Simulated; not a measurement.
Several settings converged on a (001) slab of Ni(BMo)2 (cut from a parent of space group no. 71; 10 atoms in the cell)

```xyz
10
Lattice="3.1880 0.0000 0.0000 0.0000 4.5568 0.0000 0.0000 0.0000 20.3838" Properties=species:S:1:pos:R:3 pbc="T T T"
Ni     0.0000     0.0000    11.9672
B      1.5940     3.2027    11.9672
B      1.5940     1.3542    11.9672
Mo     0.0000     2.2784    13.3838
Mo     0.0000     2.2784    10.5507
Ni     1.5940     2.2784     8.4165
B      0.0000     0.9243     8.4165
B      0.0000     3.6326     8.4165
Mo     1.5940     0.0000     9.8330
Mo     1.5940     0.0000     7.0000
```

Base method: LDA (PW92), default PAW files made with PBE (plane waves).

Base settings: basis.ecutwfc = 30.9 Ry; kpoints.mp_grid.grid = 7 5 1; hamiltonian.xc = lda; hamiltonian.pseudopotentials = {kind: paw} (the program's default PAW files); scf.occupations.method = fermi_dirac; scf.occupations.width = 0.0073 Ry.

The count of work is k-points × plane waves × bands × iterations; it is no time. 

**The vacuum**

The mesh stays at the base's, so the ladder's end is converged at best in this setting alone.

Only quantities that move along the ladder and can be compared are tabulated.

```tsv
vacuum between outermost atoms (Å)	free energy less the last step's (meV/atom)	largest difference of a force vector from the last step's (eV/Å)	count of work / last
3.0	-164.03	1.589	0.23
4.0	-71.56	0.698	0.29
5.0	-28.74	0.281	0.28
6.0	-10.22	0.089	0.34
7.0	-3.14	0.026	0.40
8.0	-0.89	0.013	0.39
10.0	-0.08	0.002	0.45
12.0	-0.02	0.000	0.51
14.0	-0.01	0.000	0.56
17.0	0.00	0.000	0.64
20.0	0.00	0.000	0.73
25.0	-0.02	0.000	0.86
30.0	0.00	0.000	1.0
```

Smallest vacuum between outermost atoms (Å) that holds the free energy within 2 meV/atom of the last step, with all finer ones: 8.0, at 0.39 of the last step's count of work; the step before is off by 3.1 meV/atom.

Smallest vacuum between outermost atoms (Å) that holds the forces within 0.005 eV/Å of the last step, with all finer ones: 10.0, at 0.45 of the last step's count of work; the step before is off by 0.013 eV/Å.

**The plane-wave cutoff**

The mesh stays at the base's, so the ladder's end is converged at best in this setting alone.

Only quantities that move along the ladder and can be compared are tabulated.

| basis.ecutwfc | free energy less the last step's (meV/atom) | largest difference of a force vector from the last step's (eV/Å) | count of work / last |
|---|---|---|---|
| 15.4 Ry | 3432.61 | 0.375 | 0.15 |
| 18.4 Ry | 800.37 | 0.217 | 0.21 |
| 21.7 Ry | 139.28 | 0.045 | 0.23 |
| 26.1 Ry | 11.22 | 0.004 | 0.25 |
| 30.9 Ry | 1.47 | 0.001 | 0.32 |
| 37.1 Ry | 0.62 | 0.000 | 0.42 |
| 46.3 Ry | 0.29 | 0.000 | 0.59 |
| 61.7 Ry | 0.00 | 0.000 | 1.0 |

Coarsest basis.ecutwfc that holds the free energy within 2 meV/atom of the last step, with all finer ones: 30.9 Ry, at 0.32 of the last step's count of work; the step before is off by 11 meV/atom.

Coarsest basis.ecutwfc that holds the forces within 0.005 eV/Å of the last step, with all finer ones: 26.1 Ry, at 0.25 of the last step's count of work; the step before is off by 0.045 eV/Å.

On the base run: the starting cell comes from a database of computed structures (which also holds hypothetical and non-ambient phases and stackings), without a prior relaxation at this level. The slab is cut from that crystal, and its faces are unrelaxed. Its lattice was rescaled by up to half a per cent. Spin polarisation is off. In the base run, forces exceed 1 eV/Å.

Left out of this page: 1 run of the series outside the window shown, repeating another row's setting, or not comparable.

Keys are those of the program.
